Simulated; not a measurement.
Start from SrTiO₃ in the cubic perovskite structure (space group Pm-3m, No. 221; a = 3.9364 Å). Axes: x, y, z lie along the cube axes.

All numbers come from an electronic-structure code, PBE, PAW, cutoff 420 eV, spin-orbit coupling left out.

For the base:

The smallest direct gap is 2.20 eV. The band gap is 1.84 eV and the shortest interatomic distance is 1.968 Å.

Modification: a pure shear with ε_xy = ε_yx = 0.0033, atoms relaxed at fixed cell.

Q: What does the calculation give for the stress after the change?

A: The stress (xx, yy, zz, yz, xz, xy; compression positive) comes out as (0.01, 0.01, 0.01, 0.00, 0.00, -0.73) GPa.

Q: How does this affect the smallest direct gap?

A: The smallest direct gap decreases by 0.03 eV to 2.17 eV.

Q: How does this affect the band gap?

A: The band gap shrinks by 0.015 eV (1.84 eV → 1.83 eV).

Q: How does this affect the shortest interatomic distance?

A: The shortest interatomic distance is still 1.968 Å.

The cells carry an imposed strain or load. Whether these cells are dynamically stable was not tested. All final runs are without spin polarisation. Many cubic perovskites are stable only at high temperature; tilts and polar distortions were not tested.
